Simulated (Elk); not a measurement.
# Elk run on ZrN (I4mm, 2 atoms in the cell): self-consistent single point

Computed with PBE, all-electron FP-LAPW, Elk's shipped species files, default APW+lo basis (Elk).

This input was run:

```
tasks
  0

xctype
  20

rmtscf
  0.9

swidth
  0.00367493

maxscl
  100

scale
  1.889726125

avec
    0.0000000000    2.2831300000    2.2831300000
    2.2831300000    0.0000000000    2.2831300000
    2.2831300000    2.2831300000    0.0000000000

sppath
  './'

atoms
  2
  'Zr.in'
  1
  0.0109500000  0.0109500000  -0.0109500000    0.0 0.0 0.0
  'N.in'
  1
  0.5000000000  0.5000000000  0.5000000000    0.0 0.0 0.0

ngridk
  6 6 6
```

Output, abridged:

```
│ Elk code version 10.2.4 │

All units are atomic (Hartree, Bohr, etc.)

│ Ground-state run starting from atomic densities │

Lattice vectors :
   0.000000000       4.314490408       4.314490408
   4.314490408       0.000000000       4.314490408
   4.314490408       4.314490408       0.000000000

Unit cell volume      :    160.6269892
Brillouin zone volume :    1.544262360

Muffin-tin inner radius fraction :   0.1000000000E-01

Nuclei treated as point charges

Species :    1 (Zr)
 parameters loaded from : Zr.in
 name : zirconium
 nuclear charge    :   -40.00000000
 electronic charge :    40.00000000
 atomic mass :    166291.1791
 muffin-tin radius :    2.340000000
 number of radial points in muffin-tin :    597
 atomic positions (lattice), magnetic fields (Cartesian) :
   1 :   0.00000000  0.00000000  0.00000000    0.00000000  0.00000000  0.00000000

Species :    2 (N)
 parameters loaded from : N.in
 name : nitrogen
 nuclear charge    :   -7.000000000
 electronic charge :    7.000000000
 atomic mass :    25532.65214
 muffin-tin radius :    1.620000000
 number of radial points in muffin-tin :    297
 atomic positions (lattice), magnetic fields (Cartesian) :
   1 :   0.48905000  0.48905000  0.51095000    0.00000000  0.00000000  0.00000000

Total number of atoms per unit cell :    2

Spin treatment :
 spin-unpolarised

Number of Bravais lattice symmetries :   48
Number of crystal symmetries         :    8
Crystal has no inversion symmetry
Complex Hermitian eigensolver will be used

k-point grid :      6     6     6
k-point offset :    0.000000000       0.000000000       0.000000000
k-point set is reduced with full crystal symmetry group
Total number of k-points :       48

Muffin-tin radius times maximum |G+k| :    7.000000000
 using average radius
Maximum |G+k| for APW functions       :    3.535353535
Maximum (1/2)|G+k|²                   :    6.249362310
Maximum |G| for potential and density :    12.00000000
 potential will be trimmed for |G| > 2 gkmax
Constant for pseudocharge density :    7
Radial integration step length :    4

G-vector grid sizes :     24    24    24
Number of G-vectors :     4645

Maximum angular momentum used for
 APW functions                      :    8
 outer part of muffin-tin           :    6
 inner part of muffin-tin           :    1

Total nuclear charge    :   -47.00000000
Total core charge       :    30.00000000
Total valence charge    :    17.00000000
Total excess charge     :    0.000000000
Total electronic charge :    47.00000000

Effective Wigner radius, rₛ :   0.9344240706

Number of empty states         :    8
Total number of valence states :   17
Total number of core states    :   30

Total number of local-orbitals :   18

Exchange-correlation functional :     20     0     0
 Perdew-Burke-Ernzerhof, Phys. Rev. Lett. 77, 3865 (1996)
 gradient requirement :    1
 generalised gradient approximation (GGA)

Smearing type :    3
 Fermi-Dirac
Smearing width :   0.3674930000E-02
Effective electronic temperature (K) :    1160.451112

Mixing type :    3
 Broyden mixing, J. Phys. A: Math. Gen. 17, L317 (1984)

Kohn-Sham potential initialised from atomic data

│ Self-consistent loop started │
│ Loop number : 1 │
 total energy                :     -3655.13497406
│ Loop number : 2 │
 total energy                :     -3655.23539761
RMS change in Kohn-Sham potential (target) :    1.774554836     (  0.1000000000E-05)
Absolute change in total energy (target)   :   0.1004235519     (  0.1000000000E-03)
│ Loop number : 3 │
 total energy                :     -3655.14277897
RMS change in Kohn-Sham potential (target) :    1.745258758     (  0.1000000000E-05)
Absolute change in total energy (target)   :   0.6751275345E-01 (  0.1000000000E-03)
│ Loop number : 4 │
 total energy                :     -3654.85055415
RMS change in Kohn-Sham potential (target) :   0.8429020583     (  0.1000000000E-05)
Absolute change in total energy (target)   :   0.3091030008     (  0.1000000000E-03)
│ Loop number : 5 │
 total energy                :     -3654.56493864
RMS change in Kohn-Sham potential (target) :   0.2846695802     (  0.1000000000E-05)
Absolute change in total energy (target)   :   0.3628912620     (  0.1000000000E-03)
│ Loop number : 6 │
 total energy                :     -3654.28257556
RMS change in Kohn-Sham potential (target) :   0.8145980419E-01 (  0.1000000000E-05)
Absolute change in total energy (target)   :   0.3730858926     (  0.1000000000E-03)
│ Loop number : 7 │
 total energy                :     -3654.20501557
RMS change in Kohn-Sham potential (target) :   0.2101403495E-01 (  0.1000000000E-05)
Absolute change in total energy (target)   :   0.1708314716     (  0.1000000000E-03)
│ Loop number : 8 │
 total energy                :     -3654.16591681
RMS change in Kohn-Sham potential (target) :   0.4586718798E-02 (  0.1000000000E-05)
Absolute change in total energy (target)   :   0.8180662199E-01 (  0.1000000000E-03)
│ Loop number : 9 │
 total energy                :     -3654.19753256
RMS change in Kohn-Sham potential (target) :   0.3250010203E-02 (  0.1000000000E-05)
Absolute change in total energy (target)   :   0.1116409778E-01 (  0.1000000000E-03)
│ Loop number : 10 │
 total energy                :     -3654.18688707
RMS change in Kohn-Sham potential (target) :   0.5072584516E-03 (  0.1000000000E-05)
Absolute change in total energy (target)   :   0.7854469260E-02 (  0.1000000000E-03)
│ Loop number : 11 │
 total energy                :     -3654.18853042
RMS change in Kohn-Sham potential (target) :   0.5211604094E-03 (  0.1000000000E-05)
Absolute change in total energy (target)   :   0.3202702305E-03 (  0.1000000000E-03)
│ Loop number : 12 │
 total energy                :     -3654.18794157
RMS change in Kohn-Sham potential (target) :   0.4739847064E-04 (  0.1000000000E-05)
Absolute change in total energy (target)   :   0.6689177899E-03 (  0.1000000000E-03)
│ Loop number : 13 │
 total energy                :     -3654.18779752
RMS change in Kohn-Sham potential (target) :   0.6149945667E-05 (  0.1000000000E-05)
Absolute change in total energy (target)   :   0.3112762874E-03 (  0.1000000000E-03)
│ Loop number : 14 │
 total energy                :     -3654.18767635
RMS change in Kohn-Sham potential (target) :   0.3737859566E-05 (  0.1000000000E-05)
Absolute change in total energy (target)   :   0.1989888510E-03 (  0.1000000000E-03)
│ Loop number : 15 │
 total energy                :     -3654.18760952
RMS change in Kohn-Sham potential (target) :   0.8916980333E-06 (  0.1000000000E-05)
Absolute change in total energy (target)   :   0.1165778081E-03 (  0.1000000000E-03)
│ Loop number : 16 │
 total energy                :     -3654.18761473
RMS change in Kohn-Sham potential (target) :   0.2744533014E-06 (  0.1000000000E-05)
Absolute change in total energy (target)   :   0.2393752084E-04 (  0.1000000000E-03)
Convergence targets achieved

│ Loop number : 17 │

Energies :
 Fermi                       :     0.504196823433
 sum of eigenvalues          :     -2151.53494031
 electron kinetic            :      3773.60122962
 core electron kinetic       :      3694.40501242
 Coulomb                     :     -7306.39591839
 Coulomb potential           :     -5767.14943528
 nuclear-nuclear             :     -393.631414470
 electron-nuclear            :     -8058.37957257
 Hartree                     :      1145.61506865
 Madelung                    :     -4422.82120075
 xc potential                :     -157.986734650
 exchange                    :     -119.102885724
 correlation                 :     -2.28955722737
 electron entropic           :    -0.486036334851E-03
 total energy                :     -3654.18761776

Density of states at Fermi energy :    10.27487560
 (states/Hartree/unit cell)

Estimated indirect band gap :   0.7994304801E-02
 from k-point      2 to k-point      2
Estimated direct band gap   :   0.7994304801E-02
 at k-point      2

Charges :
 core                        :    30.00000000
 valence                     :    17.00000000
 interstitial                :    3.530251338
 muffin-tins (core leakage)
  species :    1 (Zr)
   atom    1                 :    37.43615282     (  0.1833553440E-04)
  species :    2 (N)
   atom    1                 :    6.033595837     (  0.1228149497E-05)
 total in muffin-tins        :    43.46974866
 total calculated charge     :    47.00298178
 total charge                :    47.00000000
 error                       :   0.2981778608E-02

│ Self-consistent loop stopped │
```

The run converged in 17 iterations. The count includes the last loop, which Elk runs after its targets are met.

The starting cell has typed, rounded lattice constants, without a prior relaxation at this level. Its lattice was rescaled by up to half a per cent. One atom was moved a little off its site on purpose. Values depend on the basis (sphere radii, cutoffs, local orbitals), which need not be converged. The log's line on a gap gives a spacing of levels on this mesh, which the program prints for metals too.
